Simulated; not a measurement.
## Effect of uniaxial strain ε_xx = −4.08 % on Zr

Take Zr in the hcp (Mg type) structure (space group P6_3/mmc, No. 194; a = 3.2313 Å, c = 5.1730 Å) as the base. Axes: x lies along a and z along c of the hexagonal cell.

Perturbation: the cell is compressed by 4.08 % along x with no lateral relaxation; the atoms relax in the strained cell.

The values are results of PBE, PAW, 420 eV (no spin-orbit coupling), not measurements. Γ-centred 17×17×9 mesh, Fermi–Dirac width 0.05 eV.

| quantity | base | changed | shift |
|---|---|---|---|
| volume per atom | 23.39 Å³ | 22.43 Å³ | -0.954 Å³ |
| shortest interatomic distance | 3.189 Å | 3.099 Å | -0.090 Å |
| energy relative to the base (free energy F) | 0 meV/atom | +18 meV/atom | +18 meV/atom |
| pressure (mean of the normal stresses, compression positive) | 0.0 GPa | 4.0 GPa | +4.0 GPa |
| band gap | zero | zero | – |
| largest internal atomic displacement | – | 0.049 Å | – |
| stress (xx, yy, zz, yz, xz, xy; compression positive) (rough) | – | (6.2, 2.8, 2.9, 0.0, 0.0, 0.0) GPa | – |

Final structure:

```yaml
crystal:
  lattice:
    - [3.09949, 0.00000, 0.00000]
    - [-1.54974, 2.79841, 0.00000]
    - [0.00000, 0.00000, 5.17303]
  atoms:
    - { symbol: Zr, position: [0.34208, 0.68416, 0.75000] }
    - { symbol: Zr, position: [0.65792, 0.31584, 0.25000] }
```

Without a gap, meshes like the base's 17×17×9 leave anisotropic stresses uncertain by several tenths of a GPa, and small strain energies with them. Whether these cells are dynamically stable was not tested. The final runs are not spin-polarised.
